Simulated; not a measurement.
A structure of (SrTiO3)6/(BaTiO3)1 cubic perovskite (001) superlattice on BaTiO3 (BaTiO3 held in this type, which need not be the stable form; untilted and non-polar, as the cell's symmetry holds it, where a distortion can lie lower) off equilibrium:

```xyz
35
Lattice="4.0193 0.0000 0.0000 0.0000 4.0193 0.0000 0.0000 0.0000 27.1203" Properties=species:S:1:pos:R:3 pbc="T T T"
Sr     0.0000     0.0000     0.0000
O      2.0096     2.0096     0.0000
Ti     2.0096     2.0096     1.9251
O      2.0096     0.0000     1.9251
O      0.0000     2.0096     1.9251
Sr     0.0000     0.0000     3.8502
O      2.0096     2.0096     3.8502
Ti     2.0096     2.0096     5.7752
O      2.0096     0.0000     5.7752
O      0.0000     2.0096     5.7752
Sr     0.0000     0.0000     7.7003
O      2.0096     2.0096     7.7003
Ti     2.0096     2.0096     9.6254
O      2.0096     0.0000     9.6254
O      0.0000     2.0096     9.6254
Sr     0.0000     0.0000    11.5505
O      2.0096     2.0096    11.5505
Ti     2.0096     2.0096    13.4756
O      2.0096     0.0000    13.4756
O      0.0000     2.0096    13.4756
Sr     0.0000     0.0000    15.4006
O      2.0096     2.0096    15.4006
Ti     2.0096     2.0096    17.3257
O      2.0096     0.0000    17.3257
O      0.0000     2.0096    17.3257
Sr     0.0000     0.0000    19.2508
O      2.0096     2.0096    19.2508
Ti     2.0096     2.0096    21.1759
O      2.0096     0.0000    21.1759
O      0.0000     2.0096    21.1759
Ba     0.0000     0.0000    23.1855
O      2.0096     2.0096    23.1855
Ti     2.0096     2.0096    25.1952
O      2.0096     0.0000    25.1952
O      0.0000     2.0096    25.1952
```

All values below come from PBE (plane waves to 420 eV, PAW). Scalar-relativistic, without spin–orbit coupling; the runs are not spin-polarised. Its k-point mesh 6×6×1, Fermi–Dirac width 0.01 eV.

What forces act on the atoms (eV/Å, in the order given), and what is the pressure?


```tsv
atom	Fx	Fy	Fz
Sr1	0.000	0.000	-0.061
O2	0.000	0.000	-0.130
Ti3	0.000	0.000	0.012
O4	0.000	0.000	0.004
O5	0.000	0.000	0.004
Sr6	0.000	0.000	-0.003
O7	0.000	0.000	-0.008
Ti8	0.000	0.000	0.001
O9	0.000	0.000	0.000
O10	0.000	0.000	0.000
Sr11	0.000	0.000	0.000
O12	0.000	0.000	-0.001
Ti13	0.000	0.000	0.000
O14	0.000	0.000	0.000
O15	0.000	0.000	0.000
Sr16	0.000	0.000	0.000
O17	0.000	0.000	0.001
Ti18	0.000	0.000	-0.001
O19	0.000	0.000	0.000
O20	0.000	0.000	0.000
Sr21	0.000	0.000	0.003
O22	0.000	0.000	0.008
Ti23	0.000	0.000	-0.012
O24	0.000	0.000	-0.004
O25	0.000	0.000	-0.004
Sr26	0.000	0.000	0.061
O27	0.000	0.000	0.130
Ti28	0.000	0.000	0.490
O29	0.000	0.000	-0.236
O30	0.000	0.000	-0.236
Ba31	0.000	0.000	0.000
O32	0.000	0.000	0.000
Ti33	0.000	0.000	-0.490
O34	0.000	0.000	0.236
O35	0.000	0.000	0.236
```

Pressure: -2.33 GPa.
